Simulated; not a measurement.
Consider the following.

End structure of O on the 1x1 (10-10) surface of wurtzite AlN (cut with top plane Al + N), one in a 2x1 cell, started at the site 'hollow Al-Al-N-N':

```xyz
33
Lattice="6.2605 0.0000 0.0000 0.0000 5.0182 0.0000 0.0000 0.0000 28.5000" Properties=species:S:1:pos:R:3 pbc="T T T"
Al     1.5651     5.1306     9.9986
Al     4.6954     5.1306     9.9986
N      1.5651     1.8725     9.7801
N      4.6954     1.8725     9.7801
Al     0.0000     2.4583    10.5517
Al     3.1303     2.4583    10.5517
N      0.0000     4.3731    10.6282
N      3.1303     4.3731    10.6282
Al     0.0000     5.0106    12.4874
Al     3.1303     5.0106    12.4874
N      0.0000     1.8946    12.4474
N      3.1303     1.8946    12.4474
Al     1.5651     2.4809    13.3250
Al     4.6954     2.4809    13.3250
N      1.5651     4.3993    13.3470
N      4.6954     4.3993    13.3470
Al     1.5651     4.9959    15.1677
Al     4.6954     4.9953    15.1669
N      1.5651     1.8928    15.1530
N      4.6954     1.8940    15.1523
Al     0.0024     2.4960    16.0308
Al     3.1278     2.4960    16.0309
N      0.0038     4.4039    16.0502
N      3.1264     4.4039    16.0502
Al    -0.0598     4.9671    17.9113
Al     3.1902     4.9672    17.9114
N     -0.0123     1.8512    17.8647
N      3.1424     1.8513    17.8645
Al     1.5651     2.4775    18.6324
Al     4.6953     2.5965    18.5518
N      1.5652     4.3780    18.6235
N      4.6955     4.3611    18.7282
O      1.5648     3.6143    19.9700
```

Slab: 33 atoms, 8.9 Å thick at the start under the adsorbate (thin: gaps and levels are the slab's own); k 3x4x1, smearing 0.01 eV, dipole-corrected; 16 atoms held, the rest relaxed; held to the start's symmetry, so lower structures may exist; spin-polarised, no spin-orbit, no U, no dispersion correction. The starting moment vanished. At the end it is bonded to Al + N. In PBE it is, or lies within 0.03 eV of, the lowest of the starts that converged.

A negative adsorption energy means that the adsorbate is more stable on the surface than in its reference.

**Question.** Estimate the adsorption energy against ½ O2(g) that PBE returns for this input.

**Answer.** -0.92 eV

**Question.** Predict the change of the step from the bottom to the top vacuum level, against the clean slab from PBE.

**Answer.** 1.21 eV
